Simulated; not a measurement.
Ni on the 1x1 (0001) surface of hcp Ti, one in a 2x2 cell, energies for each (29.9 Å²). Energies are against an atom of fcc Ni, ferromagnetic, without zero-point or thermal terms; each row is named by its start.

Method: PBE (plane waves to 420 eV, PAW).

Problem. Which site binds most strongly?
A. top Ti
B. hollow Ti-Ti-Ti over Ti at depth 2.2 Å
C. hollow Ti-Ti-Ti

Solution. C, hollow Ti-Ti-Ti. Adsorption energies: hollow Ti-Ti-Ti -0.29 eV; hollow Ti-Ti-Ti over Ti at depth 2.2 Å -0.18 eV; top Ti 0.61 eV.
